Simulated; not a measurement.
KZnF3, response to strain

The reference is KZnF3 in the cubic perovskite structure (space group Pm-3m, No. 221; a = 4.1275 Å). Axes: x, y, z lie along the cube axes.

Strains are applied to the cell and any free atomic positions relax.

All numbers come from DFT with PBE, PAW potentials and a 420 eV plane-wave cutoff, without spin-orbit coupling.

Notes on the quantities. energy relative to the base: free energy F.

```json
[
 {"change": "base", "gap character": "–", "smallest direct gap": "5.22 eV", "energy relative to the base": "0 meV/atom"},
 {"change": "tensor shear ε_xy = +1.33 %", "gap character": "indirect, T → Γ", "smallest direct gap": "5.17 eV", "energy relative to the base": "+1.0 meV/atom"},
 {"change": "tensor shear ε_xy = +0.67 %", "gap character": "indirect, T → Γ", "smallest direct gap": "5.20 eV", "energy relative to the base": "+0.3 meV/atom"},
 {"change": "tensor shear ε_xy = +0.33 %", "gap character": "indirect, T → Γ", "smallest direct gap": "5.21 eV", "energy relative to the base": "+0.1 meV/atom"},
 {"change": "tensor shear ε_xy = +2.00 %", "gap character": "indirect, T → Γ", "smallest direct gap": "5.14 eV", "energy relative to the base": "+2.3 meV/atom"},
 {"change": "tensor shear ε_xy = +1.67 %", "gap character": "indirect, Y → Γ", "smallest direct gap": "5.15 eV", "energy relative to the base": "+1.6 meV/atom"},
 {"change": "tensor shear ε_xy = +1.00 %", "gap character": "indirect, T → Γ", "smallest direct gap": "5.19 eV", "energy relative to the base": "+0.6 meV/atom"}
]
```

Whether these cells are dynamically stable was not tested. Many cubic perovskites are stable only at high temperature; tilts and polar distortions were not tested. Labels are those of the standard path for the cell's own space group.
